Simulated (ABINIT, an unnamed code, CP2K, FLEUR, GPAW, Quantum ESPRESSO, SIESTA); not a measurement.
**One structure in several programs: SiRu (P2_13, 8 atoms in the cell)**

Self-consistent single point, at a second geometry (lattice scaled by 0.98). First geometry:

```xyz
8
Lattice="4.7985 0.0000 0.0000 0.0000 4.7985 0.0000 0.0000 0.0000 4.7985" Properties=species:S:1:pos:R:3 pbc="T T T"
Si     0.7794     1.6199     3.1786
Si     1.6199     3.1786     0.7794
Si     3.1786     0.7794     1.6199
Si     4.0192     4.0192     4.0192
Ru     4.1776     3.0202     1.7783
Ru     3.0202     1.7783     4.1776
Ru     1.7783     4.1776     3.0202
Ru     0.6210     0.6210     0.6210
```

Shared settings, as the unnamed code writes them: kpoints.mp_grid.grid = 6 6 6; scf.occupations.method = fermi_dirac; scf.occupations.width = 0.02 eV. Potentials and cutoffs stand in the table.

| code | model | ΔF from the first geometry (meV/atom) | pressure (GPa) | largest force (eV/Å) | gap on the mesh (eV) | cutoff |
|---|---|---|---|---|---|---|
| ABINIT | PBE, norm-conserving pseudopotentials (PseudoDojo nc-sr-05 PBE standard) | -9.7 | 5.52 | 0.141 | 0.271 | 1143 eV |
| FLEUR | PBE, all-electron FLAPW (FLEUR), scalar-relativistic valence | -8.1 | – | – | 0.271 | Kmax 3.9 1/bohr |
| CP2K | PBE, GPW, DZVP-MOLOPT-SR-GTH basis, GTH-PBE potentials (GTH_POTENTIALS) | -6.8 | 6.09 | 0.114 | 0.281 | grid 500 Ry |
| unnamed code | PBE, default PAW files | -10.8 | 5.25 | 0.125 | 0.273 | default |
| SIESTA | GGA PBE, numerical atomic orbitals DZP, PseudoDojo PBE standard norm-conserving potentials (rewritten from UPF to PSML) | -3.3 | 7.11 | 0.312 | 0.252 | grid 400 Ry |
| Quantum ESPRESSO | PBE, GBRV 1.5 ultrasoft (PBE) pseudopotentials | -12.0 | 5.01 | 0.119 | 0.272 | 40 Ry |
| GPAW | PBE, GPAW PAW datasets PBE (gpaw-data 1.0.1) | -5.3 | 6.21 | 0.212 | 0.259 | 550 eV |

Size of the force on each atom (eV/Å): Sizes of forces hide their directions.

```csv
code,Si1,Si2,Si3,Si4,Ru5,Ru6,Ru7,Ru8
ABINIT,0.088,0.088,0.088,0.088,0.141,0.141,0.141,0.141
CP2K,0.024,0.024,0.024,0.024,0.114,0.114,0.114,0.114
unnamed code,0.075,0.075,0.075,0.075,0.125,0.125,0.125,0.125
SIESTA,0.099,0.099,0.099,0.099,0.312,0.312,0.312,0.312
Quantum ESPRESSO,0.071,0.071,0.071,0.071,0.119,0.119,0.119,0.119
GPAW,0.084,0.084,0.084,0.084,0.212,0.212,0.212,0.212
```

A dash marks a value that a program does not give, or that is left out as unsure.

Gaps are read on the mesh.

On the unnamed code's run: spin polarisation is off.

The spread over the programs that give each value: ΔF from the first geometry within 8.7 meV/atom; pressure within 2.10 GPa; largest force within 0.198 eV/Å; gap on the mesh within 0.029 eV.

CP2K and SIESTA use small atom-centred bases, whose incompleteness enters pressures, forces and empty levels differently from a plane-wave cutoff. FLEUR treats all electrons, but the usual bases taken here (sphere radii, linearisation, local orbitals, empty states) were not tested for convergence, so the values are no reference for the others. The unnamed code's pressure is given at a fixed set of plane waves, as the other plane-wave codes print theirs; with its correction for the finite basis it is 5.31 GPa. In the pressure, SIESTA (by 1.72) lies more than 1 GPa from the median of the plane-wave programs. In the force vectors, SIESTA (by 0.178) lies more than 0.08 eV/Å from the median of the plane-wave programs.

The starting cell comes from a database of computed structures (which also holds hypothetical and non-ambient phases and stackings), without a prior relaxation at this level. Its lattice was rescaled by a random factor within 2.5 % of one. For this run, on top of that: lattice scaled by 0.98.

Keys are those of the unnamed code.
